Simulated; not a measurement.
A calculation on antifluorite Na₂O returned lattice constant a 5.508 Å, bulk modulus 51.7 GPa, cohesive energy 2.81 eV/atom.

For reference: lattice constant a 5.55 Å (measured, room temperature, no zero-point or thermal correction; as tabulated in Shukla et al. (1998), arXiv:cond-mat/9803380); cohesive energy 3.05 ± 0.03 eV/atom (worked out here from tabulated enthalpies at 298 K, copied from a table, unchecked, brought to a static lattice with a Debye model, atoms in their spin–orbit ground levels; inputs from the CRC Handbook).

Which level of theory produced these numbers?
(A) PBE
(B) HSE06
(C) LDA
(D) r²SCAN

B, HSE06

The others give: LDA 5.405 Å, 57.1 GPa, 3.51 eV/atom; PBE 5.591 Å, 45.4 GPa, 2.96 eV/atom; r²SCAN 5.497 Å, 52.5 GPa, 3.02 eV/atom.

Unless a cell is named, each level is at its own relaxed cell (HSE06 13.93, LDA 13.16, PBE 14.56, r²SCAN 13.85 Å³/atom).

The program's density-functional and Hartree–Fock values are scalar-relativistic unless marked +SOC, with PAW data made under PBE.
